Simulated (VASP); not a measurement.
Li2O: energy against strain

Li2O (antifluorite, Fm-3m, 8.218 Å³/atom and stress up to 0.01 GPa in the relaxed cell, cube axes along x, y and z) under an equal strain ε along x and y, with z held. PBE in VASP (plane waves, PAW), 600 eV, 12×12×12 Γ-centred mesh, Gaussian smearing 0.05 eV; ions are relaxed, or left where forces stay under 0.02 eV/Å, within the symmetry of each cell.

Here s stands for strain and y for E less E0.

```
strain (%)  E less E0 (meV/atom)
----------  --------------------
-1.50                       3.65
-1.00                       1.82
-0.50                       0.63
0.00                        0.00
0.50                       -0.01
1.00                        0.54
1.50                        1.63
3.00                           ?
```

Task: Fit y against s with a parabola, and predict the withheld value at s = 3.00.

Result: Least squares gives y = 0.011 - 0.6614·s + 1.1686·s². Residuals (row less fit): 0.018, -0.021, -0.004, -0.011, 0.018, 0.022, -0.018; standard error 0.022 (degrees of freedom: 4). Twice the quadratic coefficient over the volume, 2 × 1.1686 meV × 10⁴ × 0.1602 / 8.218 Å³, is the elastic constants 2(C11 + C12) = 456 ± 4 GPa (± standard error of the fit, which holds the terms cut off). The linear term is numerical, not a property of Li2O: the cell was relaxed to zero computed stress, and at a finite cutoff that stress differs from the slope of the energy (Pulay stress), so the energy minimum lies at a slightly positive strain. At the withheld row, y = 0.011 - 0.6614 × 3.0 + 1.1686 × 3.0² = 8.544 meV/atom. The calculation gives 8.03 meV/atom, 0.514 meV/atom below the prediction (6.4 % of the range of y in the table). The row lies outside the fitted rows, so this is an extrapolation. From the scatter of the fitted rows alone, a prediction at this place has a standard error of 0.086 meV/atom, so the miss is 6.0 times that.

A polynomial of degree 3 through the 12 other runs of the series gives 8.01 there, so most of the miss is curvature that the fit leaves out. Rows are the converged runs of the series near zero and its far end, less any whose ions stayed unrelaxed beside relaxed ones; series whose fitted rows scatter by over a few per cent of the range, as at a crossing or softening among them, aren't shown in this form. Most that stay on the fit to the last digits aren't either.
